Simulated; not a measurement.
## BaTe: strain along the normal

BaTe (rock salt, Fm-3m, 41.807 Å³/atom at rest) under an equal strain ε in the (111) plane with the normal axis free, as in a coherent film. PBEsol in a plane-wave DFT program (PAW, default set), 420 eV, 8×8×8 Γ-centred mesh, Fermi-Dirac smearing 0.05 eV; ions are relaxed within the symmetry of each cell.

Here s stands for strain and y for normal strain.

```
strain (%)  normal strain (%)
----------  -----------------
-2.50                       ?
-1.25                    1.31
-0.83                    0.87
-0.42                    0.44
0.00                     0.00
0.42                    -0.44
0.83                    -0.88
1.25                    -1.33
```

Task: Fit y against s with a straight line, and predict the withheld value at s = -2.50.

Result: Means: s 0, y -0.004. About the means, the sum of products is -5.1221 and the sum of squares of s is 4.8556; the slope is their ratio. Least squares gives y = -0.004 - 1.0549·s. Residuals (row less fit): -0.005, -0.002, 0.001, 0.004, 0.007, 0.000, -0.007; standard error 0.005 (degrees of freedom: 5). The slope, -1.05, is the elastic response of the normal axis. At the withheld row, y = -0.004 - 1.0549 × (-2.50) = 2.633%. The calculation gives 2.59%, 0.043% below the prediction (1.1 % of the range of y, withheld row included). The row lies outside the fitted rows, so this is an extrapolation. The residuals are negative at both ends and positive in the middle: a slight bend, which a straight line misses and which grows outside the fitted rows.

One order more, fitted to all 13 runs of the series, follows each within 0.01, so the miss is the next term of a smooth law. Rows are the converged runs of the series near zero and its far end; series whose fitted rows scatter by over a few per cent of the range, as at a crossing or softening among them, aren't shown in this form. Most that stay on the fit to the last digits aren't either.
